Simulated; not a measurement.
Reference: YSe (Fm-3m), PBEsol, DFPT electron-phonon coupling, linearised Boltzmann equation (plane waves, PAW, scalar-relativistic); geometry: relaxed with this functional, without spin-orbit coupling.

```
CELL_PARAMETERS angstrom
      0.00000     2.84493     2.84493
      2.84493     0.00000     2.84493
      2.84493     2.84493     0.00000
ATOMIC_POSITIONS crystal
  Y  0.50000 0.50000 0.50000
  Se 0.00000 0.00000 0.00000
```

| Quantity | Value |
|---|---|
| resistivity at 300 K | 30 μΩ·cm |

Swap Se for S, keeping the structure type. How do these values move?

YS (Fm-3m): volume per atom 23.0 to 20.3 Å³; resistivity at 300 K falls (30 μΩ·cm to 19.6 μΩ·cm).

Replace Y by La on the same sites and relax. What happens?

LaSe (Fm-3m): volume per atom 23.0 to 27.3 Å³; resistivity at 300 K falls (30 μΩ·cm to 17.9 μΩ·cm).

Swap Se for As, keeping the structure type. How do these values move?

YAs (Fm-3m): volume per atom 23.0 to 23.7 Å³; resistivity at 300 K falls (30 μΩ·cm to 21 μΩ·cm).

Moves up to 9 % count as about the same. YS, YSe and LaSe are metals; YAs is a semimetal, whose band overlap and carrier density PBEsol tends to overestimate, so its resistivity may come out too low. Harmonic phonons alone scatter; means over directions. Halving the electron mesh moves these values by up to 6 %; q meshes are mostly untested. Spin-orbit coupling is left out.

Formula and space group known from diffraction (Crystallography Open Database), not checked to be the room-temperature form: LaSe (Fm-3m), YAs (Fm-3m), YS (Fm-3m), YSe (Fm-3m).
